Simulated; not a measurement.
Base system: Ag$_{3}$SI in the anti-perovskite structure (space group Pm-3m, No. 221; a = 4.8687 Å).

Levels (PAW): PBEsol (420 eV, spin-orbit coupling left out); PBEsol+SOC (420 eV, spin-orbit coupling included).

The geometry is relaxed with PBEsol.

- PBEsol smallest direct gap: 0.88 eV
- PBEsol pressure: 0.00 GPa
- PBEsol band gap: 0.71 eV
- PBEsol electron mass: 0.22 mₑ (at Γ)

Question: How does going to PBEsol+SOC change the smallest direct gap, pressure, band gap and electron mass?

Answer: The smallest direct gap decreases by 0.19 eV (0.88 eV → 0.69 eV); the pressure is nearly the same (0.00 GPa against -0.01 GPa); the band gap shrinks by 0.18 eV, from 0.71 eV to 0.53 eV; the electron mass goes from 0.22 mₑ (at Γ) to 0.21 mₑ (at Γ).

Single points use the geometry relaxed with PBEsol. Differences between runs with and without spin-orbit coupling are approximate. Spin-orbit coupling, missing from the scalar runs, can matter with I. Effective masses come from finite differences of ±0.01 Å⁻¹. Whether these cells are dynamically stable was not tested.
